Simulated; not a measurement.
The reference is MoS2 in the 3R-MoS2 type structure (space group R3m, No. 160; a = 3.116 Å, c = 17.356 Å (hexagonal axes); layered, stacked along the Cartesian z axis). This cell was relaxed with PBEsol-D3(BJ), which binds the layers too strongly here: c is clearly shorter than measured, and this affects the gaps below.

It is then changed as follows: cell and atoms relaxed at a pressure of 7 GPa.

Levels (PAW): PBEsol-D3(BJ) (420 eV, spin-orbit coupling left out); r2SCAN (500 eV, no spin-orbit coupling); HSE06 (420 eV, scalar-relativistic without spin-orbit coupling).

One geometry, relaxed with PBEsol-D3(BJ), under each level:

```csv
level,band gap,lowest conduction level above the VBM at special points,hole mass
PBEsol-D3(BJ),0.15 eV,S₂ 0.79 eV; S₀ 0.79 eV; H₂ 0.84 eV; H₀ 0.84 eV,"1.6 mₑ along k, 0.29 mₑ across (at T)"
r2SCAN,0.28 eV,S₂ 0.86 eV; S₀ 0.86 eV; H₂ 0.92 eV; H₀ 0.92 eV,"1.4 mₑ along k, 0.29 mₑ across (at T)"
HSE06,0.64 eV,S₂ 1.22 eV; S₀ 1.22 eV; H₂ 1.28 eV; Γ 2.11 eV,–
```

Single points use the geometry relaxed with PBEsol-D3(BJ). Their cutoffs differ, which shifts pressures a little. HSE06 gaps are upper bounds (no full band path). Load acts through the strain it causes; cell and atoms are relaxed under it. Effective masses come from finite differences of ±0.01 Å⁻¹. Along k means along the line from Γ to the band edge. Whether these cells are dynamically stable was not tested. Competing high-pressure phases were not computed. The zero or small gap of MoS2 under pressure 7 GPa can change with the level of theory.
